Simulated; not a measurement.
Ta vacancy + N vacancy (V_Ta+V_N) in metastable TaN (P-6m2) (start: the Ta site; N 2.24 Å away; 96-site cell, 4×4×3 shifted sampling), charge 0. Method: PBE, PAW (plane waves to 420 eV).

| Property | Result |
|---|---|
| total energy of the defect cell | -484966.2420 eV |
| total energy of the perfect cell | -495289.3934 eV |
| μ(Ta) in bcc Ta, atoms added −1 | -9932.2503 eV |
| μ(N) in N2 molecule in a box, atoms added −1 | -384.0131 eV |
| Δμ(Ta), N-richest allowed | -1.510 eV |
| Δμ(N), N-richest allowed | -0.756 eV |

Q: Work out the formation energy.

A: E_f = E(defect) − E(perfect) − Σ n μ = 10323.151 − (10318.529) = 4.62 eV.
